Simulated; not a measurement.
Unnamed-code run on InN (P6_3mc, 8 atoms in the cell): self-consistent single point.

Method of the run: r2SCAN, PAW files made with PBE (plane waves; the unnamed code).

```xyz
8
Lattice="3.5395 0.0000 0.0000 -1.7698 3.0653 0.0000 0.0000 0.0000 11.5876" Properties=species:S:1:pos:R:3 pbc="T T T"
In     0.0000     0.0000     0.0000
In     0.0000     0.0000     5.7938
In     1.7698     1.0218     8.6928
In     0.0000     2.0436     2.8990
N      0.0000     0.0000     9.4109
N      0.0000     0.0000     3.6172
N      1.7698     1.0218     6.5272
N      0.0000     2.0436     0.7334
```

Reference input (self-consistent single point, DFT, PBE, plane waves, PAW files): basis.ecutwfc = 420 eV; kpoints.mp_grid.grid = 6 6 2; hamiltonian.xc = pbe; hamiltonian.pseudopotentials = {kind: paw} (an earlier, softer set of the program's PAW files); scf.occupations.method = fermi_dirac; scf.occupations.width = 0.05 eV. This run's input differs from it in these lines:

Unnamed-code input:
```diff
@@ -15,3 +15,3 @@
 basis:
-  ecutwfc: 420.0
+  ecutwfc: 500.0
 kpoints:
@@ -19,3 +19,3 @@
 hamiltonian:
-  xc: pbe
+  xc: r2scan
   pseudopotentials: { paw: { folder: ./paw }, kind: paw }
```

Output (repeated stretches shortened):

```
SCF iter   1: F=—  HF=-23989.140205 eV  |F-HF|=—  |Δ(HF+E_count)|=         —  Δρ=7.40e-2  dr2=8.90e0  dr2_τ=9.46e-1  ethr=3.10e-3  ⟨swp⟩=6.8  Hψ=2344  notcnv=0
all-band conjugate gradients solve this SCF's bands
preconditioner: auto → Resta (q_TF=auto, 2.486 Å⁻¹)
SCF iter   2: F=—  HF=-23987.311682 eV  |F-HF|=—  |Δ(HF+E_count)|=    1.83e0  Δρ=3.46e-2  dr2=9.55e-1  dr2_τ=2.16e-1  ethr=3.10e-3  ⟨swp⟩=3.0  Hψ=1359  notcnv=0  defer=48
   [... lines left out ...]
SCF iter   7: F=—  HF=-23987.468133 eV  |F-HF|=—  |Δ(HF+E_count)|=   4.21e-6  Δρ=1.19e-4  dr2=2.04e-5  dr2_τ=2.45e-6  ethr=1.19e-7  ⟨swp⟩=2.0  Hψ=890  notcnv=0  defer=48
SCF iter   8: F=—  HF=-23987.468131 eV  |F-HF|=—  |Δ(HF+E_count)|=   1.72e-6  Δρ=2.37e-5  dr2=9.00e-7  dr2_τ=3.12e-8  ethr=2.83e-8  ⟨swp⟩=2.0  Hψ=723  notcnv=0  defer=48
SCF iter   9: F=-23987.468131 eV  HF=-23987.468131 eV  |F-HF|=2.89e-9  |Δ(HF+E_count)|=   7.61e-8  Δρ=4.21e-6  dr2=2.29e-8  dr2_τ=5.42e-10  ethr=1.39e-10  ⟨swp⟩=12.0  Hψ=2952  notcnv=0
SCF 1 converged in 9 iterations: F = -23987.468131 eV  dr2 = 2.29e-8
Free energy (F): -23987.468131 eV
Internal energy: -23987.464287 eV  (E = F + TS)
E sigma→0 (E₀):  -23987.466209 eV
Entropy (-TS):   -0.003845 eV (-0.481 meV/atom)
Fermi energy:    9.206594 eV
--- Forces (eV/Å), atoms counted from 1 ---
  atom   1  In    -0.00000000    -0.00000000     0.08455382
  atom   2  In     0.00000000     0.00000000     0.08455382
  atom   3  In    -0.00000000    -0.00000000    -0.01535977
  atom   4  In     0.00000000     0.00000000    -0.01535977
  atom   5  N      0.00000000     0.00000000     0.05669296
  atom   6  N      0.00000000    -0.00000000     0.05669296
  atom   7  N      0.00000000    -0.00000000    -0.12588562
  atom   8  N     -0.00000000     0.00000000    -0.12588562
--- Stress (GPa, compression-positive) ---
       -0.543143      -0.000000      -0.000000
       -0.000000      -0.543143       0.000000
       -0.000000       0.000000      -1.492935
  P = ⅓ Tr σ = -0.8597 GPa (-8.597 kbar)
  The stress holds the Pulay correction. Without it, at fixed plane waves, as pw.x and ABINIT print it: P = -0.8823 GPa
```

The run converged in 9 iterations. Against the reference run the pressure goes from 2.99 to -0.86 GPa and the largest force goes from 0.118 to 0.126 eV/Å.

The starting cell was generated: these elements placed on a structure prototype, without a prior relaxation; it need not be a known phase or ordering of this composition. Its lattice was rescaled by a random factor within 2.5 % of one. The unnamed code's pressure includes its estimate of the finite-basis (Pulay) stress. The run gives no clean gap (levels at the Fermi energy touch, overlap or are partly filled at this smearing), which alone does not show that the compound is a metal.
